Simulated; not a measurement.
Migration barriers of dopant-vacancy pairs in covalent semiconductors: PBE bands (plane waves to 420 eV, PAW, climbing-image NEB) beside the CHGNet universal potential on its own band (it has no charge state). Forward barriers of single hops that start from the closest pair on one sublattice, static nuclei, no finite-size correction. One k-point can split equivalent sites: on the Ge pair's PBE band the end lies 0.05 eV below the start. The rows are a random draw from the bands that converged and passed our checks of state and shape. Saddle orders were checked for a part of the study's bands only and are not shown. Vacancies start on their lattice site; split forms were not set up. Charge states are imposed.

| Defect | Route | Hop (Å), direction in the unit cell | End over start, densest mesh run (eV) | Cell and PBE mesh | CHGNet k-points | PBE (eV) | CHGNet (eV) |
|---|---|---|---|---|---|---|---|
| Ga-vacancy pair (Ga on In, In vacant) in zinc-blende InP, charge -3 | a nearby In jumps into the vacancy (Ga-vacancy distance between ideal sites 4.21 → 8.43 Å) | 4.00 along (0.00, -0.47, -0.47) | -0.02 | 64 sites, one k-point at (0.250, 0.250, 0.250) | none | 1.50 | 0.80 |
| Ga-vacancy pair (Ga on In, In vacant) in zinc-blende InP, charge -3 | a nearby In jumps into the vacancy (Ga-vacancy distance between ideal sites 4.21 Å throughout) | 3.96 along (-0.47, 0.00, 0.47) | 0.00 | 64 sites, one k-point at (0.250, 0.250, 0.250) | none | 1.46 | 0.76 |
| B-vacancy pair (B on C, C vacant) in 3C silicon carbide, charge +1 | a nearby C jumps into the vacancy (B-vacancy distance between ideal sites 3.10 → 5.36 Å) | 3.05 along (0.50, 0.00, 0.49) | 0.39 | 64 sites, 2×2×2 shifted | none | 5.15 | 2.72 |
| B-vacancy pair (B on C, C vacant) in 3C silicon carbide, charge +1 | a nearby C jumps into the vacancy (B-vacancy distance between ideal sites 3.10 → 5.36 Å) | 3.07 along (-0.50, 0.00, 0.49) | 0.39 | 64 sites, 2×2×2 shifted | none | 4.99 | (withheld) |
| B-vacancy pair (B on C, C vacant) in 3C silicon carbide, charge +1 | a nearby C jumps into the vacancy (B-vacancy distance between ideal sites 3.10 → 6.19 Å) | 3.04 along (0.00, -0.49, 0.49) | 0.17 | 64 sites, 2×2×2 shifted | none | 4.89 | 2.88 |
| Ga-vacancy pair (Ga on In, In vacant) in zinc-blende InP, charge -3 | a nearby In jumps into the vacancy (Ga-vacancy distance between ideal sites 4.21 Å throughout) | 3.90 along (0.46, 0.46, 0.00) | 0.00 | 64 sites, one k-point at (0.250, 0.250, 0.250) | none | 1.45 | 0.75 |
| Ge-vacancy pair (Ge on In, In vacant) in zinc-blende InP, charge -2 | a nearby In jumps into the vacancy (Ge-vacancy distance between ideal sites 4.21 Å throughout) | 3.94 along (0.47, 0.47, 0.00) | 0.00 | 64 sites, one k-point at (0.250, 0.250, 0.250) | none | 1.46 | (withheld) |
| B-vacancy pair (B on C, C vacant) in 3C silicon carbide, charge +1 | B changes places with the vacancy (B-vacancy distance between ideal sites 3.10 Å throughout) | 3.04 along (0.00, 0.49, -0.49) | 0.00 | 64 sites, 2×2×2 shifted | none | 3.81 | 1.51 |

Q: Fill in the missing entries.

A: 
- B-vacancy pair (B on C, C vacant) in 3C silicon carbide, charge +1, CHGNet (eV): 2.87
- Ge-vacancy pair (Ge on In, In vacant) in zinc-blende InP, charge -2, CHGNet (eV): 0.69
